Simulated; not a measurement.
Take SrTiO$_{3}$ in the cubic perovskite structure (space group Pm-3m, No. 221) as the base.

```
CELL_PARAMETERS angstrom
      3.93642     0.00000     0.00000
      0.00000     3.93642     0.00000
      0.00000     0.00000     3.93642
ATOMIC_POSITIONS crystal
  Sr 0.00000 0.00000 0.00000
  Ti 0.50000 0.50000 0.50000
  O  0.50000 0.00000 0.50000
  O  0.00000 0.50000 0.50000
  O  0.50000 0.50000 0.00000
```

Cartesian axes are those of the cell as printed.

The values are results of PBE (PAW; 420 eV plane waves; without spin-orbit coupling), not measurements.

Now apply this change: uniaxial strain ε_zz = −0.60 %, all other strain components held at zero, atoms relaxed at fixed cell.

Question: Predict the stress tensor and what it implies for the stiffness.

Answer: Stress of the strained cell less that of the base (GPa, compression positive):
```
   0.60    0.00    0.00
   0.00    0.60    0.00
   0.00    0.00    1.95
```

Then −Δσ_ii/ε with ε = -0.0060 gives relaxed-ion elastic constants: C33 ≈ 324 GPa, C13 ≈ 100 GPa and C23 ≈ 100 GPa.

No phonon test of stability was made. The final runs are not spin-polarised. Many cubic perovskites are stable only at high temperature; tilts and polar distortions were not tested.
